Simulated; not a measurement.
Start of a relaxation of (SrSnO3)4/(NaNbO3)4 cubic perovskite (001) superlattice on SrSnO3 (SrSnO3 and NaNbO3 held in this type, which need not be the stable form; untilted, as the cell's symmetry holds it, where a distortion can lie lower):

```xyz
40
Lattice="4.1070 0.0000 0.0000 0.0000 4.1070 0.0000 0.0000 0.0000 32.1761" Properties=species:S:1:pos:R:3 pbc="T T T"
Sr     0.0000     0.0000     0.0000
O      2.0535     2.0535     0.0000
Sn     2.0535     2.0535     2.0535
O      2.0535     0.0000     2.0535
O      0.0000     2.0535     2.0535
Sr     0.0000     0.0000     4.1070
O      2.0535     2.0535     4.1070
Sn     2.0535     2.0535     6.1604
O      2.0535     0.0000     6.1604
O      0.0000     2.0535     6.1604
Sr     0.0000     0.0000     8.2139
O      2.0535     2.0535     8.2139
Sn     2.0535     2.0535    10.2674
O      2.0535     0.0000    10.2674
O      0.0000     2.0535    10.2674
Sr     0.0000     0.0000    12.3209
O      2.0535     2.0535    12.3209
Sn     2.0535     2.0535    14.3743
O      2.0535     0.0000    14.3743
O      0.0000     2.0535    14.3743
Na     0.0000     0.0000    16.3853
O      2.0535     2.0535    16.3853
Nb     2.0535     2.0535    18.3539
O      2.0535     0.0000    18.3539
O      0.0000     2.0535    18.3539
Na     0.0000     0.0000    20.3224
O      2.0535     2.0535    20.3224
Nb     2.0535     2.0535    22.2910
O      2.0535     0.0000    22.2910
O      0.0000     2.0535    22.2910
Na     0.0000     0.0000    24.2595
O      2.0535     2.0535    24.2595
Nb     2.0535     2.0535    26.2281
O      2.0535     0.0000    26.2281
O      0.0000     2.0535    26.2281
Na     0.0000     0.0000    28.1966
O      2.0535     2.0535    28.1966
Nb     2.0535     2.0535    30.1651
O      2.0535     0.0000    30.1651
O      0.0000     2.0535    30.1651
```

Level of theory: PBE (plane waves to 420 eV, PAW). No spin–orbit coupling; the runs are not spin-polarised. Its k-point mesh 9×9×1, Fermi–Dirac width 0.05 eV.

Held fixed: cell quantities a, b, angles; free forces relaxed under 0.02 eV/Å.

Q: What does it relax into, and how much energy is released?

A: The energy falls by 1.110 eV, and the end has space group P4mm, which the start had and the run cannot lower.

```xyz
40
Lattice="4.1070 0.0000 0.0000 0.0000 4.1070 0.0000 0.0000 0.0000 32.2980" Properties=species:S:1:pos:R:3 pbc="T T T"
Sr     0.0000     0.0000     0.0871
O      2.0535     2.0535    -0.0056
Sn     2.0535     2.0535     2.0825
O      2.0535     0.0000     1.9851
O      0.0000     2.0535     1.9851
Sr     0.0000     0.0000     4.2314
O      2.0535     2.0535     4.1151
Sn     2.0535     2.0535     6.1965
O      2.0535     0.0000     6.1124
O      0.0000     2.0535     6.1124
Sr     0.0000     0.0000     8.3538
O      2.0535     2.0535     8.2316
Sn     2.0535     2.0535    10.3127
O      2.0535     0.0000    10.2303
O      0.0000     2.0535    10.2303
Sr     0.0000     0.0000    12.4788
O      2.0535     2.0535    12.3490
Sn     2.0535     2.0535    14.4233
O      2.0535     0.0000    14.3426
O      0.0000     2.0535    14.3426
Na     0.0000     0.0000    16.2311
O      2.0535     2.0535    16.5115
Nb     2.0535     2.0535    18.3844
O      2.0535     0.0000    18.5108
O      0.0000     2.0535    18.5108
Na     0.0000     0.0000    20.2007
O      2.0535     2.0535    20.4709
Nb     2.0535     2.0535    22.3461
O      2.0535     0.0000    22.4662
O      0.0000     2.0535    22.4662
Na     0.0000     0.0000    24.1568
O      2.0535     2.0535    24.4358
Nb     2.0535     2.0535    26.3133
O      2.0535     0.0000    26.4290
O      0.0000     2.0535    26.4290
Na     0.0000     0.0000    28.0658
O      2.0535     2.0535    28.3992
Nb     2.0535     2.0535    30.2924
O      2.0535     0.0000    30.4065
O      0.0000     2.0535    30.4065
```
